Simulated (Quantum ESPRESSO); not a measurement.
**Short convergence ladders for ZrO₂ (I4mm, 3 atoms in the cell)**

```xyz
3
Lattice="0.0000 2.5577 2.5577 2.5577 0.0000 2.5577 2.5577 2.5577 0.0000" Properties=species:S:1:pos:R:3 pbc="T T T"
Zr     0.0000     0.0000     0.0500
O      1.2789     1.2789     1.2789
O      3.8366     3.8366     3.8366
```

Base method: PBE, PseudoDojo standard norm-conserving (PBE) pseudopotentials (plane waves; Quantum ESPRESSO 7.5).

Base settings: ecutwfc = 85 Ry; occupations = smearing; smearing = fermi-dirac; degauss = 0.000734986 Ry; potentials = {Zr: Zr.upf, O: O.upf}; K_POINTS = automatic 3 3 3 0 0 0; conv_thr = 1e-09 Ry; mixing_beta = 0.7.

The count of work is k-points × plane waves × bands × iterations; it is no time. 

**The cutoff for other potential files**

Level: DFT, PBE, plane waves, SSSP 1.1.2 efficiency (PBE) pseudopotentials.

In this ladder: pseudopotentials = {Zr: Zr_pbe_v1.uspp.F.UPF, O: O.pbe-n-kjpaw_psl.0.1.UPF}. Moved along: ecutrho.

The second cell is the first with its lattice scaled by 0.98.

The mesh stays at the base's, so the ladder's end is converged at best in this setting alone.

Only quantities that move along the ladder and can be compared are tabulated; the gap is left out on so coarse a mesh.

| ecutwfc | free energy less the last step's (meV/atom) | energy of the compressed cell less the first (meV/atom) | pressure (GPa) | largest difference of a force vector from the last step's (eV/Å) | count of work / last |
|---|---|---|---|---|---|
| 25 Ry | 1906.91 | 92.61 | -102.82 | 0.027 | 0.089 |
| 30 Ry | 584.41 | 5.97 | -42.56 | 0.017 | 0.11 |
| 38 Ry | 65.05 | 30.65 | -6.59 | 0.001 | 0.17 |
| 47 Ry | 14.55 | 31.76 | -0.13 | 0.000 | 0.25 |
| 55 Ry | 12.92 | 31.56 | -0.19 | 0.000 | 0.32 |
| 66 Ry | 5.76 | 31.67 | -0.39 | 0.000 | 0.47 |
| 82 Ry | 0.86 | 31.39 | -0.08 | 0.000 | 0.63 |
| 110 Ry | 0.00 | 31.40 | -0.06 | 0.000 | 1.0 |

Coarsest ecutwfc that holds the energy of the compressed cell less the first within 2 meV/atom of the last step, with all finer ones: 38 Ry, at 0.17 of the last step's count of work; the step before is off by 25 meV/atom.

Coarsest ecutwfc that holds the pressure within 0.5 GPa of the last step, with all finer ones: 47 Ry, at 0.25 of the last step's count of work; the step before is off by 6.5 GPa.

Coarsest ecutwfc that holds the free energy within 2 meV/atom of the last step, with all finer ones: 82 Ry; the step before is off by 5.8 meV/atom.

The energy difference between the two cells stays within 1 meV/atom of the last step's from 38 Ry on, the total only from 82 Ry on: much of the error is common to both cells and cancels.

At the lowest cutoff the pressure lies 103 GPa under the last step's, the usual sign of Pulay stress in an incomplete plane-wave basis.

**The density cutoff**

The second cell is the first with its lattice scaled by 0.98.

The mesh stays at the base's, so the ladder's end is converged at best in this setting alone.

Only quantities that move along the ladder and can be compared are tabulated; the gap is left out on so coarse a mesh.

```csv
ecutrho,free energy less the last step's (meV/atom),energy of the compressed cell less the first (meV/atom),pressure (GPa)
170 Ry,-55.94,38.70,4.94
255 Ry,-0.37,31.06,-0.07
340 Ry,0.00,31.06,-0.14
425 Ry,0.00,31.06,-0.14
510 Ry,0.00,31.06,-0.14
680 Ry,0.00,31.06,-0.14
850 Ry,0.00,31.06,-0.14
1020 Ry,0.00,31.06,-0.14
1360 Ry,0.00,31.06,-0.14
```

Coarsest ecutrho that holds the free energy within 5 meV/atom of the last step, with all finer ones: 255 Ry; the step before is off by 56 meV/atom.

Coarsest ecutrho that holds the energy of the compressed cell less the first within 1 meV/atom of the last step, with all finer ones: 255 Ry; the step before is off by 7.6 meV/atom.

Coarsest ecutrho that holds the pressure within 0.5 GPa of the last step, with all finer ones: 255 Ry; the step before is off by 5.1 GPa.

On the base run: the starting cell has typed, rounded lattice constants, without a prior relaxation at this level. Its lattice was rescaled by up to half a per cent. One atom was moved a little off its site on purpose.
